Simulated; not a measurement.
Start of a relaxation of (AlP)7/(GaAs)7 zinc blende (110) superlattice on AlP:

```xyz
28
Lattice="3.8952 0.0000 0.0000 0.0000 5.5074 0.0000 0.0000 0.0000 28.2757" Properties=species:S:1:pos:R:3 pbc="T T T"
Al     0.0000     0.0000     0.0000
P      1.9476     1.3769     0.0000
Al     1.9476     2.7537     1.9476
P      0.0000     4.1306     1.9476
Al     0.0000     0.0000     3.8952
P      1.9476     1.3769     3.8952
Al     1.9476     2.7537     5.8427
P      0.0000     4.1306     5.8427
Al     0.0000     0.0000     7.7903
P      1.9476     1.3769     7.7903
Al     1.9476     2.7537     9.7379
P      0.0000     4.1306     9.7379
Al     0.0000     0.0000    11.6855
P      1.9476     1.3769    11.6855
Ga     1.9476     2.7537    13.7052
As     0.0000     4.1306    13.7052
Ga     0.0000     0.0000    15.7970
As     1.9476     1.3769    15.7970
Ga     1.9476     2.7537    17.8888
As     0.0000     4.1306    17.8888
Ga     0.0000     0.0000    19.9806
As     1.9476     1.3769    19.9806
Ga     1.9476     2.7537    22.0724
As     0.0000     4.1306    22.0724
Ga     0.0000     0.0000    24.1642
As     1.9476     1.3769    24.1642
Ga     1.9476     2.7537    26.2560
As     0.0000     4.1306    26.2560
```

Level of theory: PBE (plane waves to 420 eV, PAW). Scalar-relativistic, without spin–orbit coupling. Its k-point mesh 8×6×1, Fermi–Dirac width 0.01 eV.

Held fixed: cell quantities a, b, angles; free forces relaxed under 0.02 eV/Å.

Q: What does it relax into, and how much energy is released?

A: The energy falls by 0.174 eV, and the end has space group Pmm2, which the start had and the run cannot lower.

```xyz
28
Lattice="3.8952 0.0000 0.0000 0.0000 5.5074 0.0000 0.0000 0.0000 28.1905" Properties=species:S:1:pos:R:3 pbc="T T T"
Al     0.0000     0.0372     0.0095
P      1.9476     1.3897    -0.0104
Al     1.9476     2.7777     1.9268
P      0.0000     4.1484     1.9372
Al     0.0000     0.0198     3.8804
P      1.9476     1.3966     3.8746
Al     1.9476     2.7722     5.8251
P      0.0000     4.1484     5.8251
Al     0.0000     0.0198     7.7699
P      1.9476     1.3966     7.7757
Al     1.9476     2.7777     9.7235
P      0.0000     4.1484     9.7131
Al     0.0000     0.0372    11.6408
P      1.9476     1.3897    11.6607
Ga     1.9476     2.6990    13.6559
As     0.0000     4.1517    13.6736
Ga     0.0000    -0.0565    15.7621
As     1.9476     1.3844    15.7480
Ga     1.9476     2.7018    17.8351
As     0.0000     4.1375    17.8418
Ga     0.0000    -0.0519    19.9204
As     1.9476     1.3847    19.9204
Ga     1.9476     2.7018    22.0057
As     0.0000     4.1375    21.9989
Ga     0.0000    -0.0565    24.0786
As     1.9476     1.3844    24.0928
Ga     1.9476     2.6990    26.1848
As     0.0000     4.1517    26.1671
```
